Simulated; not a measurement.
System: antifluorite K₂O. Method: PBE0-D3(BJ) (PAW).

Output (set-up and result lines):

```
WARN output.stress: scf.exx.energy_threshold = 1e-6 eV is looser than the 3e-8 eV advised for a stress under a hybrid functional (1e-8 eV for each atom of the …
Crystal: 3 atoms, lattice volume = 61.619 Å³
Basis set: ecut = 460 eV, 1411 PW (Γ), exchange–correlation on 64×64×64 points (8 copies of the dense FFT grid, shifted against one another)
Bands: 16, of which v1, the nominal top of the filled ones, is band 12 counted from 1 (11 counted from 0)
Symmetry: 48 space group operations
Space group: Fm-3m (ITA 225), of the structure as read, at distance tolerance 3.9e-5 Å
k-points: 29 of 512
Functional: x = pbe(κ = 0.804, μ = 0.2195149727645171), c = pbe(β = 0.06672455060314922), warm-up for x = 0.75 pbe(κ = 0.804, μ = 0.2195149727645171) + 0.25 exact, c = pbe(β = 0.06672455060314922)
SCF iter   1: F=—  HF=-3644.304517 eV  |F-HF|=—  |Δ(HF+E_count)|=         —  Δρ=1.18e-3  dr2=9.52e-4
SCF iter   2: F=-3644.308256 eV  HF=-3644.307379 eV  |F-HF|=8.76e-4  |Δ(HF+E_count)|=   2.86e-3  Δρ=6.47e-4  dr2=3.13e-4
Crystal: 3 atoms, lattice volume = 61.619 Å³
Initial density: handed on by an earlier stage of this run
Functional: x = 0.75 pbe(κ = 0.804, μ = 0.2195149727645171) + 0.25 exact, c = pbe(β = 0.06672455060314922)
  ...
Crystal: 3 atoms, lattice volume = 61.619 Å³
SCF iter   5: F=—  HF=-3646.243235 eV  |F-HF|=—  |Δ(HF+E_count)|=  6.11e-10  Δρ=3.57e-7  dr2=3.99e-10
SCF iter   6: F=-3646.243235 eV  HF=-3646.243235 eV  |F-HF|=1.96e-11  |Δ(HF+E_count)|=   2.95e-9  Δρ=2.53e-7  dr2=4.17e-11
SCF 3 converged in 6 iterations: F = -3646.243235 eV  dr2 = 4.17e-11
Free energy (F): -3646.243235 eV
Internal energy: -3646.243235 eV  (E = F + TS)
E sigma→0 (E₀):  -3646.243235 eV
Fermi energy:    6.237127 eV
--- Forces (eV/Å), atoms counted from 1 ---
  atom   1  K      0.00000000    -0.00000000    -0.00000000
  atom   2  K      0.00000000     0.00000000     0.00000000
  atom   3  O     -0.00000000     0.00000000    -0.00000000
--- Stress (GPa, compression-positive) ---
        0.001205      -0.000000       0.000000
        0.000000       0.001205       0.000000
       -0.000000      -0.000000       0.001205
  P = ⅓ Tr σ = 0.0012 GPa (0.012 kbar)
```

Task: Write an input file that could have produced this run (the log leaves some choices open).

Result: Several could match; the one computed here: 
Input:
```yaml
crystal:
  lattice:
    - [0.0, 3.134928184, 3.134928184]
    - [3.134928184, 0.0, 3.134928184]
    - [3.134928184, 3.134928184, 0.0]
  atoms:
    - { symbol: K, position: [0.25, 0.25, 0.25] }
    - { symbol: K, position: [0.75, 0.75, 0.75] }
    - { symbol: O, position: [0.0, 0.0, 0.0] }
basis:
  ecutwfc: 460
  ecutrho_ratio: 4
  xc_grid: 2
kpoints:
  mp_grid: { grid: [8, 8, 8] }
hamiltonian:
  xc: pbe0
  dispersion: d3bj
  pseudopotentials: { kind: paw }
scf:
  occupations: { method: fermi_dirac, width: 0.01 }
  convergence: { dr2_threshold: 0.0000000003 }
output:
  forces: true
  stress: true
  eigenvalues: true
```

The PAW data were made under PBE.

Computing time: roughly 2.4 core-minutes.
